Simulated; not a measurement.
Input and output of a relaxation of the atoms for a (101) slab of LaB6 (cut from a parent of space group no. 221; 14 atoms in the cell).

Method: PBE, PAW files (plane waves).

The change in words: atoms moved at random; scf.convergence.dr2_threshold: default (1e-07 eV) → 0.001 eV; relax: default → atoms; relax.f_tol: default → 0.03 eV/Å. Reference geometry:
```
CELL_PARAMETERS angstrom
      4.20369     0.00000     0.00000
      0.00000     5.94491     0.00000
      0.00000     0.00000    16.99140
ATOMIC_POSITIONS crystal
  La 0.00000 0.57503 0.47407
  La 0.00000 0.07503 0.64688
  B  0.50000 0.42497 0.35312
  B  0.50000 0.22509 0.42220
  B  0.80012 0.07503 0.47407
  B  0.19988 0.07503 0.47407
  B  0.50000 0.72509 0.35312
  B  0.50000 0.92497 0.42220
  B  0.50000 0.92497 0.52593
  B  0.50000 0.72509 0.59501
  B  0.80012 0.57503 0.64688
  B  0.19988 0.57503 0.64688
  B  0.50000 0.22509 0.52593
  B  0.50000 0.42497 0.59501
```

Reference input (self-consistent single point, DFT, PBE, plane waves, PAW files): kpoints.mp_grid.grid = 5 4 1; hamiltonian.xc = pbe; hamiltonian.pseudopotentials = {kind: paw} (the program's default PAW files); scf.occupations.method = cold; scf.occupations.width = 0.0073 Ry; efield.axis = 3; efield.dipole_correction = true. This run's input differs from it in these lines:

Input:
```diff
@@ -7,16 +7,16 @@
   atoms:
-    - { symbol: La, position: [0.000000, 0.575030, 0.474069] }
-    - { symbol: La, position: [0.000000, 0.075030, 0.646880] }
-    - { symbol: B, position: [0.500000, 0.424970, 0.353120] }
-    - { symbol: B, position: [0.500000, 0.225090, 0.422202] }
-    - { symbol: B, position: [0.800120, 0.075030, 0.474069] }
-    - { symbol: B, position: [0.199880, 0.075030, 0.474069] }
-    - { symbol: B, position: [0.500000, 0.725090, 0.353120] }
-    - { symbol: B, position: [0.500000, 0.924970, 0.422202] }
-    - { symbol: B, position: [0.500000, 0.924970, 0.525931] }
-    - { symbol: B, position: [0.500000, 0.725090, 0.595013] }
-    - { symbol: B, position: [0.800120, 0.575030, 0.646880] }
-    - { symbol: B, position: [0.199880, 0.575030, 0.646880] }
-    - { symbol: B, position: [0.500000, 0.225090, 0.525931] }
-    - { symbol: B, position: [0.500000, 0.424970, 0.595013] }
+    - { symbol: La, position: [-0.004957, 0.567251, 0.471610] }
+    - { symbol: La, position: [-0.015217, 0.069259, 0.649264] }
+    - { symbol: B, position: [0.492678, 0.424503, 0.351177] }
+    - { symbol: B, position: [0.500534, 0.221472, 0.417832] }
+    - { symbol: B, position: [0.788766, 0.083906, 0.477911] }
+    - { symbol: B, position: [0.213315, 0.083532, 0.475969] }
+    - { symbol: B, position: [0.504350, 0.724730, 0.351896] }
+    - { symbol: B, position: [0.482244, 0.926319, 0.426434] }
+    - { symbol: B, position: [0.495775, 0.921199, 0.529533] }
+    - { symbol: B, position: [0.508611, 0.730646, 0.595053] }
+    - { symbol: B, position: [0.813548, 0.566157, 0.646432] }
+    - { symbol: B, position: [0.211567, 0.588315, 0.645691] }
+    - { symbol: B, position: [0.497136, 0.221991, 0.523144] }
+    - { symbol: B, position: [0.511651, 0.421140, 0.593434] }
 kpoints:
@@ -31,2 +31,5 @@
   occupations: { method: cold, width: 0.0073 Ry }
+  convergence: { dr2_threshold: 1.0e-03 eV }
+relax:
+  f_tol: 0.03
 output:
```

Log, with long lists cut:

```
   [... SCF lines of the steps left out ...]
relax step   1: F+E_penalty+E_count = -14369.70444881 eV  Δ(F+E_penalty+E_count) = +0.000e0 eV  max|allowed force component| = 3.863e0 eV/Å  Δτ_max = 0.0000 Å  (11 SCF iters, accepted)
relax step   2: F+E_penalty+E_count = -14371.30725757 eV  Δ(F+E_penalty+E_count) = -1.603e0 eV  max|allowed force component| = 1.704e0 eV/Å  Δτ_max = 0.1947 Å  (6 SCF iters, accepted)
relax step   3: F+E_penalty+E_count = -14371.90913452 eV  Δ(F+E_penalty+E_count) = -6.019e-1 eV  max|allowed force component| = 2.020e0 eV/Å  Δτ_max = 0.1945 Å  (5 SCF iters, accepted)
   [... lines left out ...]
relax step  12: F+E_penalty+E_count = -14372.04338800 eV  Δ(F+E_penalty+E_count) = -1.492e-3 eV  max|allowed force component| = 8.327e-2 eV/Å  Δτ_max = 0.0178 Å  (3 SCF iters, accepted)
relax step  13: F+E_penalty+E_count = -14372.04318110 eV  Δ(F+E_penalty+E_count) = +2.069e-4 eV  max|allowed force component| = 1.210e-1 eV/Å  Δτ_max = 0.0099 Å  (3 SCF iters, rejected (line search))
relax step  14: F+E_penalty+E_count = -14372.04345546 eV  Δ(F+E_penalty+E_count) = -6.746e-5 eV  max|allowed force component| = 2.932e-2 eV/Å  Δτ_max = 0.0050 Å  (2 SCF iters, accepted)
solved again in the potential of the output density, not every published eigenvalue holds within its bar: 377 eigenvalues moved, the lowest at band 0 …
Stability not checked (fill_not_monotonic)
Free energy (F): -14372.043455 eV
Internal energy: -14372.041403 eV  (E = F + TS)
E sigma→0 (E₀):  -14372.042771 eV
Entropy (-TS):   -0.002053 eV (-0.147 meV/atom)
Fermi energy:    0.964203 eV
Dipole field:    D = 0.150014 V/Å  (p = 0.352027 e·Å, saw-weighted, corrected)
Work function:   Φ+ = 2.9817 eV   Φ− = 5.5309 eV
   [... lines left out ...]
Levels:          The Fermi level and band energies are counted from a zero that moves with the ramp; work functions are not
   [... lines left out ...]
    - { symbol: B, position: [0.8099154853239053, 0.5750941416197091, 0.6336366158695964] }
    - { symbol: B, position: [0.18955999916623156, 0.5750357650784704, 0.6337219108213098] }
    - { symbol: B, position: [0.4999616568856913, 0.22496127515340106, 0.5279906376421757] }
    - { symbol: B, position: [0.49974624282744884, 0.41867222276316196, 0.6043821521320155] }
```

The run converged. 

Summary of the result:
| Property | Result |
|---|---|
| Free energy E − TS (on the zero of these files) | -14372.0435 eV |
| Fermi level (on the code's own zero) | 0.96 eV |
| Largest force (vector length) | 0.031 eV/Å |
| Relaxation steps | 14 |

The starting cell comes from a database of computed structures (which also holds hypothetical and non-ambient phases and stackings), without a prior relaxation at this level. The slab is cut from that crystal, and its faces start unrelaxed. Its lattice was rescaled in the plane by a random factor within 2.5 % of one. For this run, on top of that: atoms moved at random. Spin polarisation is off, though cut faces can carry moments; the slab shows no gap.

Cost on one core of a shared machine: roughly 5 min.
